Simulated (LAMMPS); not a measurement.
MD of KCl (rock salt) at zero pressure over temperature, 1000 atoms; each row names its start.

All values are model results, not measurements: classical MD, rigid Lennard-Jones ions of Joung and Cheatham, J. Phys. Chem. B 112, 9020 (2008), set for SPC/E water, PPPM sums, 10 Å cutoff with tail terms; code LAMMPS.

```json
[
 {"T (K), start": "100, crystal", "state": "crystal; no diffusion seen in 30 ps", "volume": "31.8113 ± 0.0009 Å³/atom", "enthalpy": "-3.7095 ± 0.0001 eV/atom", "first peak of g(r), Cl-K": "3.16 Å, height 16.4", "coordination number of Cl by K": "6.00 (counted to 4.34 Å)", "D(Cl)": "-", "D(K)": "-"},
 {"T (K), start": "200, crystal", "state": "crystal; no diffusion seen in 30 ps", "volume": "32.162 ± 0.003 Å³/atom", "enthalpy": "-3.6830 ± 0.0001 eV/atom", "first peak of g(r), Cl-K": "3.16 Å, height 11.7", "coordination number of Cl by K": "6.00 (counted to 4.30 Å)", "D(Cl)": "-", "D(K)": "-"},
 {"T (K), start": "300, crystal", "state": "crystal; no diffusion seen in 30 ps", "volume": "32.531 ± 0.002 Å³/atom", "enthalpy": "-3.6558 ± 0.0001 eV/atom", "first peak of g(r), Cl-K": "3.16 Å, height 9.5", "coordination number of Cl by K": "6.00 (counted to 4.30 Å)", "D(Cl)": "-", "D(K)": "-"},
 {"T (K), start": "470, crystal", "state": "crystal; no diffusion seen in 30 ps", "volume": "33.192 ± 0.004 Å³/atom", "enthalpy": "-3.6084 ± 0.0001 eV/atom", "first peak of g(r), Cl-K": "3.15 Å, height 7.6", "coordination number of Cl by K": "6.00 (counted to 4.38 Å)", "D(Cl)": "-", "D(K)": "-"},
 {"T (K), start": "630, crystal", "state": "crystal; no diffusion seen in 30 ps", "volume": "33.90 ± 0.01 Å³/atom", "enthalpy": "-3.5621 ± 0.0001 eV/atom", "first peak of g(r), Cl-K": "3.16 Å, height 6.6", "coordination number of Cl by K": "6.00 (counted to 4.38 Å)", "D(Cl)": "-", "D(K)": "-"},
 {"T (K), start": "790, crystal", "state": "crystal; no diffusion seen in 30 ps", "volume": "34.677 ± 0.008 Å³/atom", "enthalpy": "-3.5142 ± 0.0001 eV/atom", "first peak of g(r), Cl-K": "3.14 Å, height 5.8", "coordination number of Cl by K": "6.00 (counted to 4.46 Å)", "D(Cl)": "-", "D(K)": "-"},
 {"T (K), start": "940, crystal", "state": "crystal; no diffusion seen in 30 ps", "volume": "35.56 ± 0.01 Å³/atom", "enthalpy": "-3.4660 ± 0.0001 eV/atom", "first peak of g(r), Cl-K": "3.17 Å, height 5.3", "coordination number of Cl by K": "6.00 (counted to 4.50 Å)", "D(Cl)": "-", "D(K)": "-"},
 {"T (K), start": "1260, crystal", "state": "crystal; no diffusion seen in 30 ps", "volume": "37.91 ± 0.02 Å³/atom", "enthalpy": "-3.3542 ± 0.0005 eV/atom", "first peak of g(r), Cl-K": "3.12 Å, height 4.4", "coordination number of Cl by K": "6.03 (counted to 4.66 Å)", "D(Cl)": "-", "D(K)": "-"},
 {"T (K), start": "580, melt", "state": "liquid", "volume": "37.23 ± 0.05 Å³/atom", "enthalpy": "-3.4560 ± 0.0009 eV/atom", "first peak of g(r), Cl-K": "3.12 Å, height 6.1", "coordination number of Cl by K": "5.88 (counted to 4.50 Å)", "D(Cl)": "-", "D(K)": "-"},
 {"T (K), start": "840, melt", "state": "liquid", "volume": "40.94 ± 0.07 Å³/atom", "enthalpy": "-3.350 ± 0.001 eV/atom", "first peak of g(r), Cl-K": "3.08 Å, height 5.2", "coordination number of Cl by K": "5.83 (counted to 4.74 Å)", "D(Cl)": "(1.34 ± 0.06) × 10^-5 cm²/s", "D(K)": "(1.48 ± 0.08) × 10^-5 cm²/s"},
 {"T (K), start": "940, melt", "state": "liquid", "volume": "42.52 ± 0.07 Å³/atom", "enthalpy": "-3.309 ± 0.001 eV/atom", "first peak of g(r), Cl-K": "3.07 Å, height 5.3", "coordination number of Cl by K": "5.36 (counted to 4.50 Å)", "D(Cl)": "(2.73 ± 0.10) × 10^-5 cm²/s", "D(K)": "(2.9 ± 0.1) × 10^-5 cm²/s"},
 {"T (K), start": "1050, melt", "state": "liquid", "volume": "44.89 ± 0.03 Å³/atom", "enthalpy": "-3.2614 ± 0.0008 eV/atom", "first peak of g(r), Cl-K": "3.08 Å, height 4.8", "coordination number of Cl by K": "5.42 (counted to 4.70 Å)", "D(Cl)": "(4.30 ± 0.06) × 10^-5 cm²/s", "D(K)": "(4.4 ± 0.1) × 10^-5 cm²/s"},
 {"T (K), start": "1160, melt", "state": "liquid", "volume": "46.85 ± 0.06 Å³/atom", "enthalpy": "-3.2181 ± 0.0007 eV/atom", "first peak of g(r), Cl-K": "3.08 Å, height 4.8", "coordination number of Cl by K": "5.26 (counted to 4.70 Å)", "D(Cl)": "(5.7 ± 0.3) × 10^-5 cm²/s", "D(K)": "(6.5 ± 0.2) × 10^-5 cm²/s"},
 {"T (K), start": "1310, melt", "state": "liquid", "volume": "49.74 ± 0.06 Å³/atom", "enthalpy": "-3.1604 ± 0.0007 eV/atom", "first peak of g(r), Cl-K": "3.05 Å, height 4.8", "coordination number of Cl by K": "5.20 (counted to 4.82 Å)", "D(Cl)": "(8.6 ± 0.3) × 10^-5 cm²/s", "D(K)": "(8.9 ± 0.2) × 10^-5 cm²/s"},
 {"T (K), start": "1470, melt", "state": "liquid", "volume": "53.8 ± 0.2 Å³/atom", "enthalpy": "-3.0946 ± 0.0010 eV/atom", "first peak of g(r), Cl-K": "3.03 Å, height 4.5", "coordination number of Cl by K": "4.91 (counted to 4.82 Å)", "D(Cl)": "(1.22 ± 0.07) × 10^-4 cm²/s", "D(K)": "(1.40 ± 0.03) × 10^-4 cm²/s"},
 {"T (K), start": "1680, melt", "state": "liquid", "volume": "59.9 ± 0.1 Å³/atom", "enthalpy": "-3.0115 ± 0.0008 eV/atom", "first peak of g(r), Cl-K": "3.04 Å, height 4.5", "coordination number of Cl by K": "-", "D(Cl)": "(1.95 ± 0.05) × 10^-4 cm²/s", "D(K)": "(2.0 ± 0.2) × 10^-4 cm²/s"}
]
```

Measured melting point: 1044 K (chemicals 1.5.2 (Python package), Misc/Physical Constants of Inorganic Compounds.csv; one source, unchecked).

Caution: the potential ionic pair potential joung2008 is fitted for ions in water and for crystals near room temperature.

Caution (rows 470, crystal; 630, crystal; 790, crystal; 940, crystal; 1260, crystal; 580, melt; 840, melt; 940, melt; 1050, melt; 1160, melt; 1310, melt; 1470, melt; 1680, melt): a run this short can hold a crystal over, or a liquid under, the potential's own melting point, which these runs don't give.

From the crystal rows between 100 and 300 K, estimate the mean linear expansion coefficient and the heat capacity. The slope of ln V over three gives 37 × 10^-6 /K, and dH/dT = 3.1 kB/atom. Nuclei are classical here, so the heat capacity stays near 3 kB/atom, where a real crystal's falls off below its Debye temperature.

Fit an Arrhenius law to the diffusion of Cl in the liquid. ln D against 1/T from 840 to 1680 K gives an activation energy of 0.37 eV and D0 = 0.0024 cm²/s.

Fit an Arrhenius law to the diffusion of K in the liquid. ln D against 1/T from 840 to 1680 K gives an activation energy of 0.37 eV and D0 = 0.0025 cm²/s.

States go by the mean squared displacement: a species diffuses where it passes 1.5 Å², still rises and gives D over 1e-6 cm²/s; a crystal has left its structure where atoms lie 0.35 Å off their sites on average or a cubic box changes its shape by 3 %, or the axial ratios of another lie 8 % off the starting cell's, which the potential's own relaxation can also do.

Errors of D are the spread over four groups of atoms in one short run; a floor of about 5 %, a picked value, is safer.

Uncertainties are statistical and leave out the potential's own error.
